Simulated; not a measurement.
Start of a relaxation of WSSe on WSSe on WSSe on WSSe on WSSe (WSSe trigonal-prismatic (1H); facing S atop Se, which symmetry holds and which is mostly a maximum against sliding):

```xyz
15
Lattice="3.2215 0.0000 0.0000 -1.6107 2.7899 0.0000 0.0000 0.0000 46.6500" Properties=species:S:1:pos:R:3 pbc="T T T"
S      1.6107     0.9300     9.0000
W      0.0000     1.8599    10.5300
Se     1.6107     0.9300    12.2500
S      1.6107     0.9300    15.3500
W      0.0000     1.8599    16.8800
Se     1.6107     0.9300    18.6000
S      1.6107     0.9300    21.7000
W      0.0000     1.8599    23.2300
Se     1.6107     0.9300    24.9500
S      1.6107     0.9300    28.0500
W      0.0000     1.8599    29.5800
Se     1.6107     0.9300    31.3000
S      1.6107     0.9300    34.4000
W      0.0000     1.8599    35.9300
Se     1.6107     0.9300    37.6500
```

The numbers are results of PBE+D3(BJ) (plane waves to 420 eV, PAW), not measurements. Scalar-relativistic, without spin–orbit coupling. Its k-point mesh 12×12×1, Fermi–Dirac width 0.01 eV. A dipole correction is on.

Held fixed: the whole cell; free forces relaxed under 0.012 eV/Å.

Question: What does it relax into, and how much energy is released?

Answer: The energy falls by 0.352 eV, and the end has space group P3m1, which the start had and the run cannot lower; the largest move of an atom within the cell is 0.949 Å (S1).

```xyz
15
Lattice="3.2215 0.0000 0.0000 -1.6107 2.7899 0.0000 0.0000 0.0000 46.6500" Properties=species:S:1:pos:R:3 pbc="T T T"
S      1.6107     0.9300     8.0510
W      0.0000     1.8599     9.5933
Se     1.6107     0.9300    11.3107
S      1.6107     0.9300    14.8774
W      0.0000     1.8599    16.4168
Se     1.6107     0.9300    18.1346
S      1.6107     0.9300    21.6948
W      0.0000     1.8599    23.2340
Se     1.6107     0.9300    24.9516
S      1.6107     0.9300    28.5123
W      0.0000     1.8599    30.0515
Se     1.6107     0.9300    31.7691
S      1.6107     0.9300    35.3347
W      0.0000     1.8599    36.8746
Se     1.6107     0.9300    38.5937
```
